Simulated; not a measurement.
**Smallest direct gap on the k points sampled of SiO2 (P4₁2₁2, No. 92) at several levels of theory**

No measured value is used here.

```csv
level (code),value (eV)
LDA,5.52
PBE,(withheld)
r²SCAN,6.39
r²SCAN0,8.67
G0W0@PBEsol,9.26 ± 0.02
```

Some entries are withheld; supply them.


- PBE, value (eV): 5.77

Computed values are for a static lattice.  A ± on a computed value is a rough bar: the spread of its extrapolation, a floor set from checks against published values, or a statistical error. Values are at measured cells, which differ slightly: a = 4.971 Å and c = 6.928 Å for G0W0, a = 4.957 Å and c = 6.890 Å for the other levels. Cutoffs and k meshes differ between the levels. The program's density-functional and Hartree–Fock values are scalar-relativistic unless marked +SOC, with PAW data made under PBE.
